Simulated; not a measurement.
Start from InSb in the zinc blende structure (space group F-43m, No. 216; a = 6.5198 Å).

Structures relaxed with Kohn–Sham DFT with the PBEsol functional, run with PAW and 420 eV plane waves, spin-orbit coupling left out, earlier PAW set.

Base:

Simulated powder pattern, Cu Kα, λ = 1.54184 Å (kinematic, ideal powder, no thermal factors, no anomalous dispersion; the 14 strongest lines at most, above 2 %, up to 2θ = 90°):

```tsv
2θ (°)	I/Imax (%)	hkl
23.64	100	(111)
39.08	80	(220)
46.18	49	(311)
56.45	13	(400)
62.05	20	(331)
70.80	27	(422)
75.82	15	(511)
83.96	8.4	(440)
88.78	15	(531)
```

The change: As replaces 75.0 % of the Sb, ordered in a cell of 8 atoms (starting symmetry P-43m) and fully relaxed.

Starting cell:

```
CELL_PARAMETERS angstrom
     -6.20144     0.00000     0.00000
      0.00000    -6.20144     0.00000
      0.00000     0.00000     6.20144
ATOMIC_POSITIONS crystal
  As 0.25000 0.25000 0.75000
  As 0.75000 0.25000 0.25000
  As 0.25000 0.75000 0.25000
  Sb 0.75000 0.75000 0.75000
  In 0.00000 0.00000 0.00000
  In 0.50000 0.00000 0.50000
  In 0.00000 0.50000 0.50000
  In 0.50000 0.50000 0.00000
```

After the change:

Simulated powder pattern, Cu Kα, λ = 1.54184 Å (kinematic, ideal powder, no thermal factors, no anomalous dispersion; the 14 strongest lines at most, above 2 %, up to 2θ = 90°):

```csv
2θ (°),I/Imax (%),hkl
24.88,100,(111)
32.30,2.0,(210)
41.20,76,(220)
48.73,47,(311)
59.68,12,(400)
65.67,18,(331)
75.09,24,(422)
80.54,13,(333)
89.45,7.9,(440)
```

The indices refer to each structure's own conventional cell; one index is shown for lines that coincide. The space group is now P-43m (No. 215).

Each cell is one ordered arrangement of few atoms, which overstates ordering effects compared with a random alloy. Whether these cells are dynamically stable was not tested. All final runs are without spin polarisation.
